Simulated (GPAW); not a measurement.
Input and output of a self-consistent single point for GaN (F-43m, 2 atoms in the cell) (GPAW).

Method: PBE, GPAW PAW datasets PBE (gpaw-data 1.0.1) (plane waves; GPAW 25.7.0).

The change in words: lattice scaled by 0.98. Reference geometry:
```xyz
2
Lattice="0.0000 2.2600 2.2600 2.2600 0.0000 2.2600 2.2600 2.2600 0.0000" Properties=species:S:1:pos:R:3 pbc="T T T"
Ga     0.0000     0.0000     0.0000
N      1.1300     1.1300     1.1300
```

Reference input (self-consistent single point, DFT PBE, plane waves, GPAW PAW datasets PBE (gpaw-data 1.0.1)): mode = pw; ecut = 950 eV; xc = PBE; kpts = 13 13 13; mesh shift (steps) = 0 0 0; occupations.name = fermi-dirac; occupations.width = 0.01 eV; nbands = -8; convergence.forces = 0.001 eV/Å; convergence.bands = -6; symmetry.symmorphic = false; symmetry.tolerance = 0.0005. This run's input differs from it in these lines:

```diff
@@ -5,5 +5,5 @@
 atoms = Atoms(['Ga', 'N'],
-              cell=[[0.000000, 2.260000, 2.260000],
-                    [2.260000, 0.000000, 2.260000],
-                    [2.260000, 2.260000, 0.000000]],
+              cell=[[0.000000, 2.214800, 2.214800],
+                    [2.214800, 0.000000, 2.214800],
+                    [2.214800, 2.214800, 0.000000]],
               scaled_positions=[[0.000000, 0.000000, 0.000000],
```

Log, with long lists cut:

```
     iter     time        total  log10-change:
                         energy   eigst   dens  force
iter:   1 --:--:--   -13.848702   +0.55
iter:   2 --:--:--   -13.344719   -1.40  -0.56
iter:   3 --:--:--   -11.966633   -0.78  -0.61
iter:   4 --:--:--   -11.952104   -2.00  -1.07
iter:   5 --:--:--   -11.949386   -2.33  -1.25
iter:   6 --:--:--   -11.949610c  -3.98  -2.32
iter:   7 --:--:--   -11.948466c  -3.97  -2.28
iter:   8 --:--:--   -11.948302c  -4.53  -2.50
iter:   9 --:--:--   -11.948317c  -6.28  -2.98
iter:  10 --:--:--   -11.948318c  -7.75c -2.99
iter:  11 --:--:--   -11.948275c  -4.88  -2.98
iter:  12 --:--:--   -11.948275c  -7.01  -3.99
iter:  13 --:--:--   -11.948275c  -8.22c -4.14c
iter:  14 --:--:--   -11.948275c  -9.23c -4.12c -16.04c
Converged after 14 iterations.

Dipole moment: (-1.202408, -1.202408, -1.202408) |e|*Ang

Energy contributions relative to reference atoms: (reference = -54366.393033)

Kinetic:        +43.612112
Potential:      -38.018592
External:        +0.000000
XC:             -17.729838
Entropy (-ST):   -0.000000
Local:           +0.188043
SIC:             +0.000000
--------------------------
Free energy:    -11.948275
Extrapolated:   -11.948275

Showing only first 2 kpts
 Kpt  Band  Eigenvalues  Occupancy
  0     2      7.03003    2.00000
  0     3      7.03004    2.00000
  0     4      9.21751    0.00000
  0     5     17.78829    0.00000

  1     2      6.82259    2.00000
  1     3      6.82259    2.00000
  1     4      9.94766    0.00000
  1     5     17.25672    0.00000

Fermi level: 8.70852

Gap: 2.187 eV
Transition (v -> c):
  (s=0, k=0, n=3, [0.00, 0.00, 0.00]) -> (s=0, k=0, n=4, [0.00, 0.00, 0.00])
No difference between direct/indirect transitions
Energy (eV): -11.948275

Forces in eV/Ang:
  0 Ga    0.00000   -0.00000   -0.00000
  1 N    -0.00000   -0.00000    0.00000

Stress tensor:
    -0.169488     0.000000    -0.000000
     0.000000    -0.169488    -0.000000
    -0.000000    -0.000000    -0.169488
Stress (GPa, Voigt): [-27.155 -27.155 -27.155  -0.     -0.      0.   ]
```

The run converged in 14 iterations. GPAW prints stress with tension positive. Against the reference run the free energy goes up by 79.3 meV/atom and the gap on the mesh goes from 1.781 to 2.187 eV.

The Ga dataset has 3 valence electrons, so the 3d shell is frozen in the core. In GaN this affects the stress, the equilibrium lattice constant and the gap; a dataset with 3d in the valence can give different values.

The starting cell has typed, rounded lattice constants, without a prior relaxation at this level. For this run, on top of that: lattice scaled by 0.98.

Cost on one core of a shared machine: roughly 40 s.
